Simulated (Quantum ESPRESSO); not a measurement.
Input and output of a self-consistent single point for LiCl (Fm-3m, 2 atoms in the cell) (Quantum ESPRESSO).

Method of the run: PBE, PseudoDojo standard norm-conserving (PBE) pseudopotentials (plane waves; Quantum ESPRESSO 7.5).

```yaml
crystal:
  lattice:
    - [0.00000, 2.48035, 2.48035]
    - [2.48035, 0.00000, 2.48035]
    - [2.48035, 2.48035, 0.00000]
  atoms:
    - { symbol: Li, position: [0.00000, 0.00000, 0.00000] }
    - { symbol: Cl, position: [0.50000, 0.50000, 0.50000] }
```

Reference input (self-consistent single point, DFT, PBE, plane waves, PseudoDojo standard norm-conserving (PBE) pseudopotentials): ecutwfc = 75 Ry; occupations = smearing; smearing = fd; degauss = 0.00147 Ry; potentials = {Li: Li.upf, Cl: Cl.upf}; K_POINTS = automatic 11 11 11 0 0 0; conv_thr = 1e-08 Ry. This run's input differs from it in these lines:

```diff
@@ -28,3 +28,3 @@
 K_POINTS {automatic}
-11 11 11  0 0 0
+4 4 4  0 0 0
 CELL_PARAMETERS {alat}
```

Output, abridged:

```
     Self-consistent Calculation

     iteration #  1     ecut=    75.00 Ry     beta= 0.70

     Threshold (ethr) on eigenvalues was too large:
     Diagonalizing with lowered threshold

     total energy              =     -47.46521295 Ry
     estimated scf accuracy    <       0.01874815 Ry

     iteration #  2     ecut=    75.00 Ry     beta= 0.70

     total energy              =     -47.46940546 Ry
     estimated scf accuracy    <       0.00204707 Ry

     iteration #  3     ecut=    75.00 Ry     beta= 0.70

     total energy              =     -47.46987266 Ry
     estimated scf accuracy    <       0.00009405 Ry

     iteration #  4     ecut=    75.00 Ry     beta= 0.70

     total energy              =     -47.46988418 Ry
     estimated scf accuracy    <       0.00000199 Ry

     iteration #  5     ecut=    75.00 Ry     beta= 0.70

     total energy              =     -47.46988482 Ry
     estimated scf accuracy    <       0.00000019 Ry

     iteration #  6     ecut=    75.00 Ry     beta= 0.70
     End of self-consistent calculation

     the Fermi energy is     3.0437 ev

!    total energy              =     -47.46988487 Ry
     estimated scf accuracy    <          5.1E-09 Ry
     smearing contrib. (-TS)   =      -0.00000000 Ry
     internal energy E=F+TS    =     -47.46988487 Ry

     convergence has been achieved in   6 iterations

     Forces acting on atoms (cartesian axes, Ry/au):

     atom    1 type  1   force =     0.00000000    0.00000000    0.00000000
     atom    2 type  2   force =     0.00000000    0.00000000    0.00000000

     Total force =     0.000000     Total SCF correction =     0.000000

          total   stress  (Ry/bohr**3)                   (kbar)     P=       47.28
   0.00032142  -0.00000000  -0.00000000           47.28       -0.00       -0.00
  -0.00000000   0.00032142  -0.00000000           -0.00       47.28       -0.00
  -0.00000000  -0.00000000   0.00032142           -0.00       -0.00       47.28

   JOB DONE.
```

The run converged in 6 iterations. Against the reference run the free energy rises by 4.7 meV/atom, the pressure goes from 4.56 to 4.73 GPa and the gap on the mesh goes from 6.870 to 6.837 eV.

The starting cell comes from a database of computed structures (which also holds hypothetical and non-ambient phases and stackings), without a prior relaxation at this level. Its lattice was rescaled by a random factor within 2.5 % of one. With a pressure of about 5 GPa the cell is away from its equilibrium volume at this level.
